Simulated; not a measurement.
Abridged output:

```
Relaxation: its limit of steps is 50 (relax.max_steps)
Pseudopotential: La, paw, valence charge 11
Pseudopotential: O, paw, valence charge 6
Crystal: 5 atoms, lattice volume = 79.793 Å³
Basis set: ecut = 420 eV, 1559 PW (Γ), exchange–correlation on 54×54×90 points (8 copies of the dense FFT grid, shifted against one another)
Bands: 25, of which v1, the nominal top of the filled ones, is band 20 counted from 1 (19 counted from 0)
Symmetry: 4 space group operations
k-points: 93 of 320
Functional: x = pbesol(κ = 0.804, μ = 0.12345679012345678), c = pbesol(β = 0.046)
SCF iter   1: F=—  HF=-14014.744652 eV  |F-HF|=—  |Δ(HF+E_count)|=         —  Δρ=1.54e-2  dr2=1.72e-1  ethr=1.77e-3  ⟨swp⟩=5.3  Hψ=10896  notcnv=0
SCF iter   2: F=—  HF=-14014.712686 eV  |F-HF|=—  |Δ(HF+E_count)|=   3.20e-2  Δρ=5.64e-3  dr2=1.91e-2  ethr=4.29e-4  ⟨swp⟩=3.4  Hψ=5452  notcnv=0  defer=93
SCF 1 converged in 9 iterations: F = -14014.709181 eV  dr2 = 3.57e-10
relax step   1: F+E_penalty+E_count = -14014.70918080 eV  Δ(F+E_penalty+E_count) = +0.000e0 eV  max|allowed force component| = 1.290e-1 eV/Å  Δτ_max = 0.0000 Å  (9 SCF iters, accepted)
Crystal: 5 atoms, lattice volume = 79.793 Å³
SCF iter   1: F=—  HF=-14014.710591 eV  |F-HF|=—  |Δ(HF+E_count)|=         —  Δρ=3.30e-3  dr2=6.14e-3  ethr=1.54e-5  ⟨swp⟩=2.2  Hψ=8875  notcnv=0  defer=93
SCF iter   2: F=—  HF=-14014.708931 eV  |F-HF|=—  |Δ(HF+E_count)|=   1.66e-3  Δρ=1.61e-3  dr2=1.61e-3  ethr=1.54e-5  ⟨swp⟩=2.0  Hψ=3828  notcnv=0  defer=93
SCF 2 converged in 8 iterations: F = -14014.708388 eV  dr2 = 2.65e-10
relax step   2: F+E_penalty+E_count = -14014.70838784 eV  Δ(F+E_penalty+E_count) = +7.930e-4 eV  max|allowed force component| = 1.343e-1 eV/Å  Δτ_max = 0.0348 Å  (8 SCF iters, rejected (line search))
Crystal: 5 atoms, lattice volume = 79.793 Å³
SCF iter   1: F=—  HF=-14014.712172 eV  |F-HF|=—  |Δ(HF+E_count)|=         —  Δρ=2.16e-3  dr2=2.11e-3  ethr=6.93e-5  ⟨swp⟩=4.2  Hψ=6973  notcnv=0  defer=93
SCF iter   2: F=—  HF=-14014.711704 eV  |F-HF|=—  |Δ(HF+E_count)|=   4.68e-4  Δρ=1.04e-3  dr2=5.34e-4  ethr=5.27e-6  ⟨swp⟩=2.1  Hψ=4718  notcnv=0  defer=93
SCF 3 converged in 8 iterations: F = -14014.711581 eV  dr2 = 1.11e-10
relax step   3: F+E_penalty+E_count = -14014.71158062 eV  Δ(F+E_penalty+E_count) = -2.400e-3 eV  max|allowed force component| = 1.776e-2 eV/Å  Δτ_max = 0.0170 Å  (8 SCF iters, accepted)
Crystal: 5 atoms, lattice volume = 79.793 Å³
[...]
SCF 6 converged in 6 iterations: F = -14014.711636 eV  dr2 = 2.96e-10
relax step   6: F+E_penalty+E_count = -14014.71163619 eV  Δ(F+E_penalty+E_count) = -4.738e-6 eV  max|allowed force component| = 3.671e-3 eV/Å  Δτ_max = 0.0010 Å  (6 SCF iters, accepted)
SCF converged after 6 iterations
Free energy (F): -14014.711636 eV
Internal energy: -14014.711636 eV  (E = F + TS)
E sigma→0 (E₀):  -14014.711636 eV
Fermi energy:    11.809704 eV
--- Forces (eV/Å), atoms counted from 1 ---
  atom   1  La     0.00000000     0.00018470     0.00367063
  atom   2  La     0.00000000    -0.00018470    -0.00367063
  atom   3  O      0.00000000    -0.00000860    -0.00238002
  atom   4  O      0.00000000     0.00000860     0.00238002
  atom   5  O      0.00000000     0.00000000     0.00000000
--- Stress (GPa, compression-positive) ---
       -0.806815       0.000000       0.000000
        0.000000       0.942275       1.921609
        0.000000       1.921609       0.147383
  P = ⅓ Tr σ = 0.0943 GPa (0.943 kbar)
--- Relaxed structure (6 steps of the walk, 4 accepted, 0 SCFs on fresh bases) ---
  atoms:
    - { symbol: La, position: [0.6637327258820637, 0.32746545176412745, 0.2454403550498399] }
    - { symbol: La, position: [0.33626727411793605, 0.6725345482358722, 0.7545596449501601] }
    - { symbol: O, position: [0.3329819439980402, 0.6659638879960805, 0.3540501675896687] }
    - { symbol: O, position: [0.6670180560019596, 0.33403611200391903, 0.6459498324103314] }
    - { symbol: O, position: [-6.16313120883595e-37, 0.0, 0.0] }
```

Task: What was computed, and what are the main results?

Result: La2O3, 5 atoms in the cell, with PBEsol/PAW, no spin-orbit coupling. The last SCF converged to F = -14014.711636 eV, or -2802.9423 eV per atom, at a pressure of 0.09 GPa. The total energy compares only with runs of the same code, potentials and settings.

The cells carry an imposed strain or load. Stability against distortions was not tested. The cell was made from La2O3 (space group P-3m1, No. 164) by this change: tensor shear ε_yz = −1.47 %.

Keys are those of the program.
